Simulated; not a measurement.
## Point defect Al on the Cu site in CuAl2 (I4/mcm)

These are PBE, PAW (plane waves to 420 eV) values and carry that method's errors. Cell and caveats: 48-site cell; 4×4×4 shifted k-points; start: the Cu site; no Hubbard U; not converged in cell size; the relaxation kept the symmetry of the starting site; flagged in the runs: a host that isn't quite at rest in this cell.

Neighbours after relaxation, in Å: of the Al atom: Cu 2.41, Cu 2.41 (the nearest two; the next are Al atoms at 2.685).

Formation energies E_f are those of the neutral cell. Chemical conditions: Al-rich (Δμ(Al) = 0.00 eV, Δμ(Cu) = -0.48 eV; only phases computed here count, gases as isolated molecules at 0 K); Cu-rich (Δμ(Al) = -0.044 eV, Δμ(Cu) = -0.39 eV, bounded by AlCu (P-1); only phases computed here count, gases as isolated molecules at 0 K). Reference phases: Al: fcc Al, Cu: fcc Cu.

| charge | moment (μB) | largest move off a lattice site (Å) | E_f, Al-rich (eV) | E_f, Cu-rich (eV) |
|---|---|---|---|---|
| 0 | not spin-polarised | 0.10 | 0.29 | 0.42 |

Flagged in the runs: a host that isn't quite at rest in this cell.

All states together cost very roughly 11 core-minutes.
